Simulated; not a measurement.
Starting structure for a constructed model of the (111)A surface of zinc-blende GaP, Ga-terminated, 2x2 Si adatom at H3 (bottom of the slab: 3 H on 4 bottom sites).

```xyz
36
Lattice="7.7885 0.0000 0.0000 -3.8942 6.7450 0.0000 0.0000 0.0000 29.0000" Properties=species:S:1:pos:R:3 pbc="T T T"
P      0.0000     0.0000     9.5922
P      3.8942     0.0000     9.5922
P     -1.9471     3.3725     9.5922
P      1.9471     3.3725     9.5922
Ga     1.9471     1.1242    10.3871
Ga     5.8413     1.1242    10.3871
Ga     0.0000     4.4967    10.3871
Ga     3.8942     4.4967    10.3871
P      1.9471     1.1242    12.7718
P      5.8413     1.1242    12.7718
P      0.0000     4.4967    12.7718
P      3.8942     4.4967    12.7718
Ga     0.0000     2.2483    13.5667
Ga     3.8942     2.2483    13.5667
Ga    -1.9471     5.6208    13.5667
Ga     1.9471     5.6208    13.5667
P      0.0000     2.2483    15.9514
P      3.8942     2.2483    15.9514
P     -1.9471     5.6208    15.9514
P      1.9471     5.6208    15.9514
Ga     0.0000     0.0000    16.7463
Ga     3.8942     0.0000    16.7463
Ga    -1.9471     3.3725    16.7463
Ga     1.9471     3.3725    16.7463
P      0.0000     0.0000    19.1310
P      3.8942     0.0000    19.1310
P     -1.9471     3.3725    19.1310
P      1.9471     3.3725    19.1310
Ga     1.9471     1.1242    19.9259
Ga     5.8413     1.1242    19.9259
Ga     0.0000     4.4967    19.9259
Ga     3.8942     4.4967    19.9259
H      0.0000     0.0000     8.1522
H      3.8942     0.0000     8.1522
H     -1.9471     3.3725     8.1522
Si     0.0000     2.2483    20.8478
```

Level of theory: PBE (plane waves to 420 eV, PAW).

Model: 36-atom slab, 12.7 Å thick at the start with caps and adatoms (thin: gaps and levels are the slab's own), 3x3x1 mesh, Fermi-Dirac 0.025 eV, dipole correction, 8 atoms held, the rest relaxed; symmetry of the start imposed; spin-polarised, no spin-orbit, no U. Held atoms (counted from 1): 9, 10, 11, 12, 13, 14, 15, 16.

Question: Which atoms move most when this structure relaxes, how far, and what energy is gained?

Answer: the energy falls by 1.75 eV. The run ends with a moment of 0.8 μB a cell, a value that depends on the mesh. In PBE it is, or lies within 0.01 eV a 1x1 cell of, the lowest of the 2 structures of its composition computed so far; subsurface sites and larger cells were not tried. Moves over a fifth of the largest (Å, atoms counted from 1):

| atom | Δx | Δy | Δz |
|---|---|---|---|
| Si36 | 0.00 | 0.00 | 0.74 |
| Ga32 | 0.00 | 0.00 | -0.69 |
| P26 | 0.00 | 0.00 | 0.39 |
| P4 | 0.00 | 0.00 | -0.29 |
| Ga29 | -0.12 | 0.07 | 0.20 |
| Ga30 | 0.13 | 0.07 | 0.20 |
| Ga31 | 0.00 | -0.14 | 0.20 |
| Ga22 | 0.00 | 0.00 | 0.23 |
| Ga5 | 0.00 | 0.16 | 0.00 |
| Ga7 | 0.14 | -0.08 | 0.00 |
| Ga8 | -0.14 | -0.08 | -0.02 |
| H33 | -0.03 | 0.01 | 0.15 |
| H34 | 0.03 | 0.01 | 0.15 |
| H35 | -0.01 | -0.03 | 0.15 |

Path of the relaxation:

```tsv
step	E − E_final (eV)
1	1.753
2	0.945
3	0.576
4	0.359
6	0.027
7	0.011
8	0.001
9	0.000
```
